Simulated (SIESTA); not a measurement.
**SIESTA run on Na2S (I4mm, 3 atoms in the cell): self-consistent single point**

Level of theory: GGA PBE, numerical atomic orbitals DZP, PseudoDojo PBE standard norm-conserving potentials (rewritten from UPF to PSML) in SIESTA 5.4.2.

Input as run:

```
# files in the folder: Na.psml S.psml (PseudoDojo PBE standard)
SystemName  Na2S
SystemLabel siesta

NumberOfAtoms                3
NumberOfSpecies              2
%block ChemicalSpeciesLabel
  1 11 Na
  2 16 S
%endblock ChemicalSpeciesLabel
LatticeConstant              1.0 Ang
%block LatticeVectors
     0.000000000    3.260190000    3.260190000
     3.260190000    0.000000000    3.260190000
     3.260190000    3.260190000    0.000000000
%endblock LatticeVectors
AtomicCoordinatesFormat      Fractional
%block AtomicCoordinatesAndAtomicSpecies
     0.250000000    0.250000000    0.250000000  1
     0.750000000    0.750000000    0.750000000  1
     0.007668000    0.007668000   -0.007668000  2
%endblock AtomicCoordinatesAndAtomicSpecies

XC.functional                GGA
XC.authors                   PBE
PAO.BasisSize                DZP
PAO.EnergyShift              0.01 Ry
MeshCutoff                   300 Ry
%block kgrid.MonkhorstPack
    4   0   0  0.0
    0   4   0  0.0
    0   0   4  0.0
%endblock kgrid.MonkhorstPack
OccupationFunction           FD
ElectronicTemperature        20.0 meV

MaxSCFIterations             150
SCF.Mixer.Method             Broyden
SCF.Mixer.Weight             0.1
SCF.Mixer.History            8
SCF.DM.Tolerance             1.0E-05
Diag.ParallelOverK           true
WriteForces                  true
Charge.Mulliken              end
```

Log, with long lists cut:

```
reinit: Reading from file input.fdf

reinit: System Name: Na2S
reinit: System Label: siesta

coor:   Atomic-coordinates input format  =     Fractional

siesta: Atomic coordinates (Bohr) and species
siesta:      3.08043   3.08043   3.08043  1        1
siesta:      9.24130   9.24130   9.24130  1        2
siesta:      0.00000   0.00000   0.09448  2        3

siesta: System type = bulk

initatomlists: Number of atoms, orbitals, and projectors:      3    31    34

siesta: ******************** Simulation parameters ****************************
redata: Spin configuration                          = none
redata: Time-Reversal Symmetry                      = T
redata: Number of Atomic Species                    =        2
redata: Mesh Cutoff                                 =   300.0000 Ry
redata: Net charge of the system                    =     0.0000 |e|
redata: Min. number of SCF Iter                     =        0
redata: Max. number of SCF Iter                     =      150
redata: SCF convergence failure will abort job
redata: SCF mix quantity                            = Hamiltonian
redata: Mix DM or H after convergence               =   F
redata: Recompute H after scf cycle                 =   F
redata: Mix DM in first SCF step                    =   T
redata: No kicks to SCF
redata: DM Mixing Weight for Kicks                  =     0.5000
redata: Require Harris convergence for SCF          =   F
redata: Harris energy tolerance for SCF             =     0.000100 eV
redata: Require DM convergence for SCF              =   T
redata: DM tolerance for SCF                        =     0.000010
redata: Require EDM convergence for SCF             =   F
redata: EDM tolerance for SCF                       =     0.001000 eV
redata: Require H convergence for SCF               =   T
redata: Hamiltonian tolerance for SCF               =     0.001000 eV
redata: Require (free) Energy convergence for SCF   =   F
   [... lines left out ...]
diag: Parallel distribution                         =     1 x     1
diag: Used triangular part                          = Lower
diag: Absolute tolerance                            =  0.100E-15
diag: Orthogonalization factor                      =  0.100E-05
diag: Memory factor                                 =  1.0000

superc: Internal auxiliary supercell:     7 x     7 x     7  =     343
superc: Number of atoms, orbitals, and projectors:   1029  10633  11662

                        Single-point calculation

superc: Internal auxiliary supercell:     7 x     7 x     7  =     343
superc: Number of atoms, orbitals, and projectors:   1029  10633  11662

outcell: Unit cell vectors (Ang):
        0.000000    3.260190    3.260190
        3.260190    0.000000    3.260190
        3.260190    3.260190    0.000000

outcell: Cell vector modules (Ang)   :    4.610605    4.610605    4.610605
outcell: Cell angles (23,13,12) (deg):     60.0000     60.0000     60.0000
outcell: Cell volume (Ang**3)        :     69.3041
new_DM -- step:     1
Initializing Density Matrix...

Attempting to read DM from file... Failed...
DM filled with atomic data:

InitMesh: MESH = 40 x 40 x 40 = 64000
InitMesh: Mesh cutoff (required, used) =   300.000   312.031 Ry

stepf: Fermi-Dirac step function
        iscf     Eharris(eV)        E_KS(eV)     FreeEng(eV)     dDmax    Ef(eV) dHmax(eV)
   scf:    1    -2788.690109    -2788.374794    -2788.374794  0.789753 -4.852287  3.470884
   scf:    2    -2788.778048    -2788.583550    -2788.583550  0.022783 -5.042374  2.758046
   scf:    3    -2789.024709    -2788.906265    -2788.906265  0.081663 -4.836618  0.825989
   scf:    4    -2788.920153    -2788.914447    -2788.914447  0.012614 -4.026757  0.543850
   scf:    5    -2788.919698    -2788.917339    -2788.917339  0.020222 -4.287180  0.026984
   scf:    6    -2788.917420    -2788.917382    -2788.917382  0.001139 -4.289514  0.012436
   scf:    7    -2788.917437    -2788.917411    -2788.917411  0.004110 -4.283028  0.002970
   scf:    8    -2788.917414    -2788.917413    -2788.917413  0.000905 -4.280951  0.000852
   scf:    9    -2788.917413    -2788.917413    -2788.917413  0.000023 -4.280868  0.001316
   scf:   10    -2788.917413    -2788.917413    -2788.917413  0.000034 -4.280886  0.000528
   scf:   11    -2788.917413    -2788.917413    -2788.917413  0.000005 -4.280890  0.000410
SCF Convergence by DM+H criterion
max |DM_out - DM_in|         :     0.0000049607
max |H_out - H_in|      (eV) :     0.0004097878
SCF cycle converged after 11 iterations

Using DM_out to compute the final energy and forces

siesta: E_KS(eV) =            -2788.9174

siesta: E_KS - E_eggbox =     -2788.9174

siesta: Atomic forces (eV/Ang):
     1   -0.000048   -0.000048    0.076015
     2    0.000050    0.000050    0.076110
     3   -0.000007   -0.000007   -0.152145
   Tot   -0.000005   -0.000005   -0.000021
   Max    0.152145
   Res    0.062110    sqrt( Sum f_i^2 / 3N )
   Max    0.152145    constrained

Stress tensor Voigt[x,y,z,yz,xz,xy] (kbar):       -0.89       -0.89       -0.63       -0.49       -0.49       -0.49
(Free)E + p*V (eV/cell)    -2788.8826
Target enthalpy (eV/cell)    -2788.9174

siesta: Program's energy decomposition (eV):
siesta: Ebs     =      -643.123717
siesta: Eions   =      3517.483022
siesta: Ena     =       319.682058
siesta: Ekin    =      1620.463035
siesta: Enl     =      -762.856384
siesta: Eso     =         0.000000
siesta: Edftu   =         0.000000
siesta: DEna    =        12.159446
siesta: DUscf   =         0.623448
siesta: DUext   =         0.000000
siesta: Ex      =      -433.799627
siesta: Ec      =       -27.706366
siesta: Exc     =      -461.505993
siesta: Eharris =     -2788.917413
siesta: Etot    =     -2788.917413
siesta: FreeEng =     -2788.917413

siesta: Atomic forces (eV/Ang):
siesta:      1   -0.000048   -0.000048    0.076015
siesta:      2    0.000050    0.000050    0.076110
siesta:      3   -0.000007   -0.000007   -0.152145
siesta: ----------------------------------------
siesta:    Tot   -0.000005   -0.000005   -0.000021

siesta: Stress tensor (static) (eV/Ang**3):
siesta:    -0.000556   -0.000308   -0.000308
siesta:    -0.000308   -0.000556   -0.000308
siesta:    -0.000308   -0.000308   -0.000396

siesta: Cell volume =         69.304068 Ang**3

siesta: Pressure (static):
siesta:                Solid            Molecule  Units
siesta:           0.00000548         -0.00002014  Ry/Bohr**3
siesta:           0.00050278         -0.00184872  eV/Ang**3
siesta:           0.80553486         -2.96197835  kBar

mulliken: Atomic and Orbital Populations:

Species: Na
Atom  Qatom  Qorb
               2s      3s      3s      2py     2pz     2px     3py     3pz
               3px
   1  8.747   2.008   0.246   0.026   2.018   2.018   2.018   0.137   0.137
              0.137
   2  8.747   2.008   0.246   0.026   2.018   2.018   2.018   0.137   0.137
              0.137

Species: S
Atom  Qatom  Qorb
               3s      3s      3py     3pz     3px     3py     3pz     3px
               3Pdxy   3Pdyz   3Pdz2   3Pdxz   3Pdx2-y2
   3  6.506   1.661   0.065   1.700   1.699   1.700  -0.109  -0.109  -0.109
              0.003   0.003   0.000   0.003   0.000

mulliken: Qtot =       24.000

Mulliken Atomic Populations:
Atom #   charge [q] valence [e]  Species
     1     0.253239    8.746761  Na
     2     0.253230    8.746770  Na
     3    -0.506470    6.506470  S
 Total    -0.000000
```

The run converged in 11 iterations.

The starting cell has typed, rounded lattice constants, without a prior relaxation at this level. Its lattice was rescaled by up to half a per cent. One atom was moved a little off its site on purpose. Values carry the incompleteness of an atom-centred basis.
